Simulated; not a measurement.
Antifluorite Na₂Te, treated with r²SCAN-D4 (plane waves, PAW).

Settings: plane-wave cutoff 500 eV, 8×8×8 k mesh, gaussian smearing 0.02 eV, scalar-relativistic PAW data made under PBE.

Cell (relaxed at this level):

```
CELL_PARAMETERS angstrom
      0.00000     3.62817     3.62817
      3.62817     0.00000     3.62817
      3.62817     3.62817     0.00000
ATOMIC_POSITIONS crystal
  Na 0.25000 0.25000 0.25000
  Na 0.75000 0.75000 0.75000
  Te 0.00000 0.00000 0.00000
```

Q: Estimate the band gap that the calculation returns.

A: 
* **band gap**: 2.69 eV (on the SCF k mesh)

Spin–orbit coupling is not included; with these elements it can move the gap by several tenths of an eV or more.

Cost on a shared machine: about 29 core-seconds (a rough figure).

The program is an electronic-structure code.
